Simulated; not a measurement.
Base system: MoSi2 (space group I4/mmm, No. 139; a = 3.217 Å, c = 7.875 Å; relaxed with 0.1 eV smearing). Axes: x, y, z lie along a, b, c of the conventional cell.

Method: PBE (PAW; 420 eV plane waves; spin-orbit coupling left out).

One change was made to it. Results:

| quantity | base | after |
|---|---|---|
| shortest interatomic distance | 259.7 pm | 260.3 pm |
| energy relative to the base (free energy F) | 0 meV/atom | +0.1 meV/atom |

**Question.** Name the change that was made.
A) isotropic strain −3.12 %
B) uniaxial stress, 1 GPa tension along z
C) biaxial strain +1.53 %, plane normal [001]
D) tensor shear ε_yz = +0.98 %
E) uniaxial strain ε_xx = +2.38 %

**Answer.** B, uniaxial stress, 1 GPa tension along z. For comparison, the energy relative to the base in the other runs: biaxial strain +1.53 %, plane normal [001] gives +9.0 meV/atom; isotropic strain −3.12 % gives +85 meV/atom; uniaxial strain ε_xx = +2.38 % gives +9.0 meV/atom; tensor shear ε_yz = +0.98 % gives +3.1 meV/atom.

Beyond what the load breaks, stability against distortions was not tested. All final runs are without spin polarisation.
